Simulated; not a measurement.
Defect calculation: Os vacancy + N interstitial in hcp Os

All values below come from PBE, PAW (plane waves to 420 eV). Details: 48-site cell; 4×4×4 shifted k-points; start: the Os site; off centre in the vacancy; not converged in cell size; the relaxation kept the symmetry of the starting site; relaxed from one start, so a lower configuration may exist; flagged in the runs: a host that isn't quite at rest in this cell.

Neighbours after relaxation, in Å: of the emptied site: N 1.77; of the N atom: Os 2.01, Os 2.02, Os 2.03, Os 2.04, Os 2.11.

Formation energies E_f are those of the neutral cell. Chemical conditions: host crystal and elements as references (Δμ(Os) = 0.00 eV, Δμ(N) = 0.00 eV; N taken from its element, since no compound that bounds it was computed at this level; only phases computed here count, gases as isolated molecules at 0 K). Reference phases: N: N2 molecule in a box, Os: hcp Os.

The name describes the start; the neighbours show where the atoms ended.

```
charge         moment (μB)  largest move off a lattice site (Å)  E_f, host crystal and elements as references (eV)
------  ------------------  -----------------------------------  -------------------------------------------------
0       not spin-polarised                                 0.12                                               4.65
```

Flagged in the runs: a host that isn't quite at rest in this cell.
